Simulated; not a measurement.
Reference: Os (P6_3/mmc), PBEsol, rigid bands (plane waves, PAW, scalar-relativistic); axes and stresses refer to this cell.

```
CELL_PARAMETERS angstrom
      2.72599     0.00000     0.00000
     -1.36300     2.36078     0.00000
      0.00000     0.00000     4.31688
ATOMIC_POSITIONS crystal
  Os 0.33333 0.66667 0.25000
  Os 0.66667 0.33333 0.75000
```

The resistivity times mean free path comes out as 5.7 ×10⁻¹⁶ Ω·m², the drude plasma energy comes out as 8.6 eV and the density of states at the Fermi level per atom is 0.59 states/eV.

Question: Change: spin-orbit coupling switched on. What happens to resistivity times mean free path, Drude plasma energy, density of states at the Fermi level per atom?

Answer: resistivity times mean free path goes to 6.0 ×10⁻¹⁶ Ω·m², a rise of 5 %, only slightly more than the two runs' mesh errors together; Drude plasma energy goes to 8.1 eV, a fall of between 5 and 6 %; density of states at the Fermi level per atom moves little, to 0.60 states/eV.

Metals at this level; values at 300 K, both spins, means over directions. As a rough test of the mesh, the Fermi surface's area from every second k point differs by up to 3 %. The product of resistivity and mean free path takes one path for all states. Spin-orbit coupling is left out unless a row names it.
